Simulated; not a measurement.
A junction of CsPbCl3 and CsPbBr3 (cubic perovskite type) with the (001) plane, the lattice of CsPbBr3, an extra in-plane strain of -3 %, plain interfaces has a valence offset of +0.62 eV and a conduction offset of -0.40 eV (CsPbBr3 less CsPbCl3; cell of 4/4 layers).

Plane-wave PAW runs of the program at 420 eV without spin–orbit coupling: superlattices relaxed at PBE give the line-up of the potential, and HSE06 the edges of the strained bulks, on coarser meshes and at the points of PBE's edges. Conduction edges are the lowest valleys, and lattices are PBE's, which mostly lie over measured ones. Materials are held in the type named, stable or not, and perovskites are cubic and untilted by symmetry.

The pair is picked from cases where an offset moves by 0.05 eV or more; larger jumps than 0.2 eV per 1 % of strain, or 0.6 eV, are left out as doubtful line-ups.

Task: How do they change on going to an extra in-plane strain of +3 %, all else kept?

Result: The valence offset moves by -0.11 eV to +0.51 eV, and the conduction offset moves by +0.29 eV to -0.11 eV.
